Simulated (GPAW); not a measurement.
Worked example: self-consistent single point of CaF₂ (Fm-3m, 3 atoms in the cell) in GPAW.

Method of the run: PBE, GPAW PAW datasets PBE (gpaw-data 1.0.1) (plane waves; GPAW).

```
CaF2
1.0
    0.00000     2.75802     2.75802
    2.75802     0.00000     2.75802
    2.75802     2.75802     0.00000
Ca F
1 2
Direct
  0.00000   0.00000   0.00000
  0.75000   0.75000   0.75000
  0.25000   0.25000   0.25000
```

Reference input (self-consistent single point, DFT PBE, plane waves, GPAW PAW datasets PBE (gpaw-data 1.0.1)): mode = pw; ecut = 900 eV; xc = PBE; kpts = 8 8 8; mesh shift (steps) = 0 0 0; occupations.name = fermi-dirac; occupations.width = 0 eV; nbands = -6; convergence.forces = 0.001 eV/Å; convergence.bands = -4; symmetry.symmorphic = false; symmetry.tolerance = 0.0005. This run's input differs from it in these lines:

```diff
@@ -13,3 +13,3 @@
 
-calc = GPAW(mode=PW(900),
+calc = GPAW(mode=PW(1035),
             xc='PBE',
```

Output, abridged:

```
     iter     time        total  log10-change:
                         energy   eigst   dens  force
iter:   1 --:--:--   -18.302752   +1.90
iter:   2 --:--:--   -18.089529   +0.72  -1.18
iter:   3 --:--:--   -17.461371   +0.35  -1.23
iter:   4 --:--:--   -17.467276   -0.37  -1.48
iter:   5 --:--:--   -17.759742   -0.17  -1.46
iter:   6 --:--:--   -17.507736   -0.61  -1.61
iter:   7 --:--:--   -17.519858   -0.72  -2.66
iter:   8 --:--:--   -17.514708   -1.21  -2.22
iter:   9 --:--:--   -17.508104c  -1.33  -2.38
iter:  10 --:--:--   -17.508114c  -2.27  -3.30
iter:  11 --:--:--   -17.508114c  -2.01  -3.26
iter:  12 --:--:--   -17.507978c  -2.24  -3.23
iter:  13 --:--:--   -17.507979c  -2.80  -4.29c
iter:  14 --:--:--   -17.507980c  -2.67  -4.17c
iter:  15 --:--:--   -17.507979c  -3.36  -4.26c
iter:  16 --:--:--   -17.507979c  -3.78  -4.41c
iter:  17 --:--:--   -17.507979c  -4.97  -4.84c
iter:  18 --:--:--   -17.507979c  -5.53  -4.77c
iter:  19 --:--:--   -17.507979c  -7.02  -4.88c
iter:  20 --:--:--   -17.507979c  -7.52c -5.27c
iter:  21 --:--:--   -17.507979c  -8.08c -5.37c -16.66c
Converged after 21 iterations.

Dipole moment: (-0.000000, -0.000000, -0.000000) |e|*Ang

Energy contributions relative to reference atoms: (reference = -23939.030803)

Kinetic:        +18.144540
Potential:      -16.621503
External:        +0.000000
XC:             -18.423068
Entropy (-ST):   +0.000000
Local:           -0.607949
SIC:             +0.000000
--------------------------
Free energy:    -17.507979
Extrapolated:   -17.507979

Showing only first 2 kpts
 Kpt  Band  Eigenvalues  Occupancy
  0    10      0.50000    2.00000
  0    11      0.50000    2.00000
  0    12      7.86393    0.00000
  0    13      9.76901    0.00000

  1    10      0.50872    2.00000
  1    11      0.50872    2.00000
  1    12      8.38747    0.00000
  1    13      9.72789    0.00000

Fermi level: 4.30757

Gap: 7.113 eV
Transition (v -> c):
   [... lines left out ...]
Direct gap: 7.364 eV
Transition at: (s=0, k=0, n=11, [0.00, 0.00, 0.00])
Energy (eV): -17.507979

Forces in eV/Ang:
  0 Ca    0.00000    0.00000    0.00000
  1 F    -0.00000   -0.00000   -0.00000
  2 F     0.00000   -0.00000   -0.00000

Stress tensor:
     0.004777     0.000000     0.000000
     0.000000     0.004777     0.000000
     0.000000     0.000000     0.004777
Stress (GPa, Voigt): [0.7654 0.7654 0.7654 0.     0.     0.    ]
```

The run converged in 21 iterations. GPAW prints stress with tension positive. Against the reference run the free energy drops by 22.1 meV/atom and the gap on the mesh hardly changes (7.111 to 7.113 eV).

The starting cell comes from a database of computed structures (which also holds hypothetical and non-ambient phases and stackings), without a prior relaxation at this level.

Cost on one core of a shared machine: roughly 90 s.
